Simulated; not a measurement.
AlSb (F-43m), r2SCAN with spin-orbit coupling, rigid bands run with an electronic-structure code. Band gap 1.30 eV, N_c = 4.17e19 cm⁻³ and N_v = 1.30e19 cm⁻³ at 300 K, conductivity masses of 0.354 mₑ (electrons) and 0.393 mₑ (holes). Take k_BT = 0.02585 eV.

Problem. What built-in voltage has an abrupt junction with N_A = 1e16 and N_D = 1e18 cm⁻³, all dopants ionised?

Solution. V_bi = E_g/e − (k_BT/e) ln(N_c N_v/(N_A N_D)) = 1.30 − 0.02585 × 10.90 = 1.02 V, for the computed gap.

Problem. What thermal injection velocity √(2k_BT/πm) limits a ballistic channel?

Solution. 9.04e6 cm/s for electrons and 8.58e6 cm/s for holes, a ratio of √(m_h/m_e) = 1.05, for dilute carriers.

Problem. Find the intrinsic carrier density and the intrinsic Fermi level.

Solution. n_i = √(N_c N_v) exp(−E_g/2k_BT) = 2.33e19 × exp(−25.14) = 2.8e8 cm⁻³. The level lies (k_BT/2) ln(N_v/N_c) = -15 meV from mid-gap (positive towards the conduction band). Each 0.1 eV added to the gap lowers n_i by a factor of 6.9.

Rigid bands with the computed gap; masses take one relaxation time for all states.
